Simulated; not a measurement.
MoTe2, response to strain

Take MoTe₂ (space group P6_3/mmc, No. 194; a = 3.4340 Å, c = 13.3294 Å; layered, stacked along the Cartesian z axis) as the base. Axes: x lies along a and z along c of the hexagonal cell.

Strains are applied to the cell and any free atomic positions relax.

Method: PBEsol-D3(BJ), PAW, 420 eV (scalar-relativistic without spin-orbit coupling).

Notes on the quantities. energy relative to the base: free energy F; pressure: mean of the normal stresses, compression positive.

| change | band gap | energy relative to the base | volume per atom | pressure |
|---|---|---|---|---|
| base | 0.33 eV | 0 meV/atom | 22.69 Å³ | 0.0 GPa |
| uniaxial strain ε_zz = −3.00 % | zero | +7.5 meV/atom | 22.01 Å³ | 1.9 GPa |
| uniaxial strain ε_zz = −2.40 % | zero | +4.7 meV/atom | 22.14 Å³ | 1.5 GPa |
| uniaxial strain ε_zz = −1.80 % | 0.10 eV | +2.6 meV/atom | 22.28 Å³ | 1.07 GPa |
| uniaxial strain ε_zz = −1.20 % | 0.18 eV | +1.1 meV/atom | 22.42 Å³ | 0.68 GPa |

The mesh was chosen for an insulator and is coarse for the gapless case. With Te present, leaving out spin-orbit coupling can change the band edges. No phonon test of stability was made. All final runs are without spin polarisation. Gaps under 0.05 eV, about the width of the smearing, are given as zero. The zero or small gap of MoTe2 under uniaxial strain ε_zz = −3.00 %, MoTe2 under uniaxial strain ε_zz = −2.40 %, MoTe2 under uniaxial strain ε_zz = −1.80 % and MoTe2 under uniaxial strain ε_zz = −1.20 % can change with the level of theory.
